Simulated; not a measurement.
Convergence study of the k-point mesh for CeO2 (I4mm, 3 atoms in the cell)

```
CELL_PARAMETERS angstrom
      0.00000     2.69148     2.69148
      2.69148     0.00000     2.69148
      2.69148     2.69148     0.00000
ATOMIC_POSITIONS crystal
  Ce 0.00929 0.00929 0.99071
  O  0.25000 0.25000 0.25000
  O  0.75000 0.75000 0.75000
```

Computed with PBE (plane waves, PAW).

Base settings: basis.ecutwfc = 420 eV; kpoints.mp_grid.grid = 8 8 8; hamiltonian.xc = pbe; hamiltonian.pseudopotentials = {kind: paw} (the program's default PAW files); scf.occupations.method = fermi_dirac; scf.occupations.width = 0.01 eV.

The second cell is the first with its lattice scaled by 0.98.

Only quantities that move along the ladder and can be compared are tabulated.

These are the values that this program gave, and no reference. The 4f shell of Ce(IV) is formally empty here.

The count of work is k-points × plane waves × bands × iterations; it is no time. Core times come from one kind of shared machine, to one figure; runs under 30 s give none.

The starting cell has typed, rounded lattice constants, without a prior relaxation at this level. Its lattice was rescaled by up to half a per cent. One atom was moved a little off its site on purpose. Spin-orbit coupling is off. The f electrons are in the valence without U or exact exchange, which can misplace them near the Fermi level. Spin-orbit terms, which matter for f shells, are left out. In the base run, with a pressure of about 9 GPa the cell is away from its equilibrium volume at this level. The program's pressure includes its estimate of the finite-basis (Pulay) stress.

Steps (kpoints.mp_grid.grid): 2 2 2; 3 3 3; 4 4 4; 5 5 5; 6 6 6; 7 7 7; 8 8 8; 9 9 9; 10 10 10; 11 11 11; 12 12 12; 14 14 14; 15 15 15; 17 17 17; 19 19 19; 21 21 21; 23 23 23.

Question: What is the coarsest kpoints.mp_grid.grid that holds the forces within 0.01 eV/Å of the last step, with all finer ones?

Answer: 3 3 3, at 0.0073 of the last step's count of work; the step before is off by 0.021 eV/Å.

Question: What is the coarsest kpoints.mp_grid.grid that holds the free energy within 1 meV/atom of the last step, with all finer ones?

Answer: 4 4 4, at 0.014 of the last step's count of work; the step before is off by 1.8 meV/atom.

Question: What is the coarsest kpoints.mp_grid.grid that holds the energy of the compressed cell less the first within 1 meV/atom of the last step, with all finer ones?

Answer: 3 3 3, at 0.0073 of the last step's count of work; the step before is off by 17 meV/atom.

```tsv
kpoints.mp_grid.grid	free energy less the last step's (meV/atom)	energy of the compressed cell less the first (meV/atom)	pressure (GPa)	largest difference of a force vector from the last step's (eV/Å)	gap on the mesh (eV)	count of work / last	core time / last (rough)
2 2 2	76.49	92.60	12.12	0.021	2.697	0.0049	–
3 3 3	1.77	74.31	8.82	0.006	2.216	0.0073	–
4 4 4	0.10	75.30	8.86	0.000	2.041	0.014	–
5 5 5	0.08	75.18	8.84	0.000	2.203	0.019	–
6 6 6	0.10	75.08	8.84	0.000	2.157	0.032	–
7 7 7	-0.04	75.25	8.85	0.000	2.064	0.043	–
8 8 8	-0.01	75.21	8.84	0.000	2.041	0.063	–
9 9 9	0.01	75.23	8.84	0.000	2.103	0.080	–
10 10 10	-0.04	75.30	8.84	0.000	2.060	0.11	–
11 11 11	0.02	75.19	8.84	0.000	2.041	0.13	–
12 12 12	-0.01	75.23	8.84	0.000	2.041	0.17	–
14 14 14	0.02	75.20	8.84	0.000	2.038	0.26	–
15 15 15	-0.01	75.23	8.84	0.000	2.036	0.31	–
17 17 17	0.00	75.23	8.84	0.000	2.051	0.43	0.5
19 19 19	0.00	75.22	8.84	0.000	2.034	0.59	0.5
21 21 21	-0.01	75.23	8.84	0.000	2.041	0.78	0.7
23 23 23	0.00	75.23	8.84	0.000	2.034	1.0	1
```

The energy difference between the two cells stays within 1 meV/atom of the last step's from 3 3 3 on, the total only from 4 4 4 on: much of the error is common to both cells and cancels.

The gap on the mesh jumps up and down from mesh to mesh; it is no smooth measure of convergence.

Keys are those of the program.
